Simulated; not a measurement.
Defect: Zn-vacancy pair (Zn on one host Ru site, one Ru site vacant) in hcp Ru, neutral cell. Level of theory: PBE, PAW (plane waves to 420 eV).

36-site cell at the relaxed PBE lattice, a 2×2×2 k-point mesh shifted by half a step along c, smearing 0.10 eV, spin-restricted, no finite-size correction. No zero-point or tunnelling terms. Forms of the defect that were not tried may lie lower. The start lies above the lowest site run (PBE), by 0.21 eV on the 2×2×2 mesh and 0.11 eV on a 4×4×4 mesh, so this difference is not converged with k-points.

Barriers: single points on a 4×4×4 k-point mesh shifted by half a step along c at the bands' geometries.

The step: direct exchange of Zn with the vacancy (Zn-vacancy distance between ideal sites 2.72 Å throughout); the atom moves 2.59 Å along (-0.95, 0.00, 0.00) of the unit cell; the moving atom starts with neighbours 2 Ru at 2.67, 4 Ru at 2.69, Ru at 2.74, Ru at 2.75, 2 Ru at 2.77, Ru at 2.82 Å and ends with 2 Ru at 2.67, 4 Ru at 2.69, Ru at 2.74, Ru at 2.75, 2 Ru at 2.77, Ru at 2.82 Å.

Task: What migration barrier of this step does PBE, PAW give?

Result: 0.79 eV, the same both ways. At the saddle the moving atom has neighbours Ru at 2.44, 2 Ru at 2.47, Ru at 2.60, 4 Ru at 2.89 Å. The saddle point's order was not checked, and it lies on a symmetry element of the cell, where a band can be held.
